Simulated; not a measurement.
A thermal frame of Ta (bcc), cell Ta54, started from the crystal, held near 7 GPa [in the run: it stayed crystalline; mean temperature 298 K (target 300 K); density 16.87 g/cm³], from MD with PBE at 300 K. The numbers are results of PBE (plane waves, PAW), not measurements.

```json
{
 "plane_wave_cutoff": "420 eV",
 "k-points": "one point, (1/4, 1/4, 1/4)",
 "Fermi-Dirac width": "0.086 eV",
 "spin": "not polarised; no spin-orbit coupling"
}
```

A check of the k-sampling: on the last frame of the same run a denser mesh moved the PBE forces by 0.060 eV/Å rms, the static pressure by -0.45 GPa and the free energy by 11 meV/atom.

```xyz
54
Lattice="9.8717 0.0000 0.0000 0.0000 9.8717 0.0000 0.0000 0.0000 9.8717" Properties=species:S:1:pos:R:3:forces:R:3 pbc="T T T"
Ta   -0.1089    0.0042    0.0310  -0.159   0.119  -0.762
Ta    1.5312    1.5769    1.6103   0.520   0.646   0.336
Ta   -0.1611   -0.0051    3.3180   0.505  -0.020  -0.481
Ta    1.6132    1.6274    4.9270  -0.205   0.029  -0.368
Ta   -0.0394   -0.0368    6.5538  -0.613   0.092  -0.145
Ta    1.6328    1.5405    8.1141  -0.892   1.177   0.488
Ta   -0.0388    3.2455   -0.0074   0.166   0.271  -0.276
Ta    1.6468    4.8937    1.6154  -0.390   0.201   0.061
Ta   -0.0313    3.2576    3.1942  -0.138   0.111   0.959
Ta    1.6351    4.9698    4.9092  -0.504  -0.510  -0.034
Ta   -0.0192    3.3228    6.5199  -0.303  -0.056   0.138
Ta    1.5408    4.9609    8.2680   0.004  -0.218  -0.562
Ta   -0.1432    6.5409    0.1038   0.300   0.428  -1.084
Ta    1.5495    8.1687    1.5654   0.051   0.290   1.124
Ta   -0.0737    6.4349    3.2707  -0.023   1.330  -0.078
Ta    1.5212    8.1890    4.8336   0.082   0.053   0.878
Ta   -0.1075    6.5407    6.6292   0.204   0.516  -0.385
Ta    1.5075    8.2784    8.2789   0.161  -0.847   0.057
Ta    3.1389    0.0606    0.0155   0.787  -0.780  -0.230
Ta    4.8563    1.6800    1.6256   0.221  -0.426   0.056
Ta    3.2169   -0.0432    3.2434  -0.275   0.119   0.103
Ta    4.8291    1.6663    4.8407   0.274  -0.267   0.484
Ta    3.1609   -0.0254    6.5806   0.615  -0.314  -0.551
Ta    4.8465    1.6793    8.1503  -0.365  -0.217   0.107
Ta    3.1834    3.2707   -0.1290   0.351  -0.240   0.870
Ta    4.9390    4.8762    1.6017  -0.843   0.447   0.188
Ta    3.2883    3.2877    3.2286  -0.925  -0.248  -0.094
Ta    4.7746    4.8930    4.9046   1.381   0.770  -0.095
Ta    3.2717    3.3555    6.4896  -0.729  -0.773   0.871
Ta    4.9337    4.8663    8.2579  -0.838   0.737  -0.662
Ta    3.2188    6.5349   -0.0216   0.059   0.245   0.083
Ta    4.8410    8.2425    1.6426   0.114  -0.092  -0.386
Ta    3.2551    6.5672    3.3202  -0.121   0.269  -0.601
Ta    4.8805    8.2578    5.0032  -0.675  -0.623  -0.555
Ta    3.1385    6.5830    6.6336   0.582   0.165  -0.149
Ta    4.8537    8.1975    8.2988  -0.222   0.161  -0.690
Ta    6.4566    0.0571   -0.0790   0.266  -0.019   0.538
Ta    8.1217    1.7151    1.6052   0.058  -0.927   0.032
Ta    6.5352   -0.0410    3.3587  -0.477   0.424  -0.810
Ta    8.1220    1.6033    4.9774   0.686   0.560  -0.407
Ta    6.4221    0.0482    6.5441   0.536  -0.152   0.472
Ta    8.2112    1.7154    8.1390  -0.538  -0.632   0.265
Ta    6.4532    3.2743   -0.0508   1.040  -0.044   0.131
Ta    8.1991    4.8998    1.6428  -0.596  -0.240  -0.209
Ta    6.5823    3.3029    3.2830  -0.573  -0.059  -0.051
Ta    8.1147    5.0105    4.9036   0.428  -0.664   0.082
Ta    6.4920    3.2986    6.4905   0.163   0.029   0.209
Ta    8.1515    4.9142    8.2228   0.041  -0.192  -0.120
Ta    6.5583    6.5329    0.0069  -0.420   0.622   0.144
Ta    8.0967    8.3317    1.5837   0.203  -0.971   0.573
Ta    6.4836    6.6176    3.2053   0.072  -0.066   0.840
Ta    8.0963    8.2287    4.9877   0.190  -0.507  -0.179
Ta    6.4571    6.5054    6.5964   0.128   0.762  -0.056
Ta    8.0560    8.2850    8.2291   0.637  -0.471  -0.068
```

```
Item                                                                                        Value
---------------------------------------------------------------------------  --------------------
free energy on this k-sampling (the code's own zero)                                 -536340.8 eV
static pressure (no kinetic part)                                                        6.48 GPa
rms force component                                                                    0.495 eV/Å
largest force                                                                1.58 eV/Å on atom 28
```
